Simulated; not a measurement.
# CdSe under load (space group Imm2): band-edge transport data

```yaml
crystal:
  lattice:
    - [-0.03350, 3.00687, 3.08908]
    - [3.00687, -0.03350, 3.08908]
    - [2.97337, 2.97337, 0.00000]
  atoms:
    - { symbol: Cd, position: [0.00234, 0.00234, 0.99766] }
    - { symbol: Se, position: [0.74766, 0.74766, 0.75234] }
```

The numbers are results of PBEsol with spin-orbit coupling, rigid bands (plane waves, PAW), not measurements. Condition of this run: uniaxial stress along [110] of 1 GPa (compression positive) (the target of the relaxation). Geometry: cell and atoms relaxed with PBEsol, then loaded as said.

```json
{
  "band_gap": "0.32 eV",
  "hole conductivity mass (300 K, 1e18 cm⁻³)": "0.43 (x), 0.43 (y), 0.79 (z) mₑ",
  "effective density of states N_v (300 K)": "9.4e18 cm⁻³",
  "density_of_states_mass_holes": "0.52 mₑ",
  "Seebeck coefficient, p-type 1e19 cm⁻³, 300 K": "266 μV/K"
}
```

The hole masses come from the diagonal elements of the conductivity tensor along the cubic axes of the parent zinc-blende cell. Under this load x and y are not principal axes: the xy element is large, and holes are much lighter along [110], the load axis, than across it in the xy plane. Rigid bands; masses and Seebeck coefficients take one relaxation time τ for all states and one kind of carrier; polarons and phonon drag are left out.
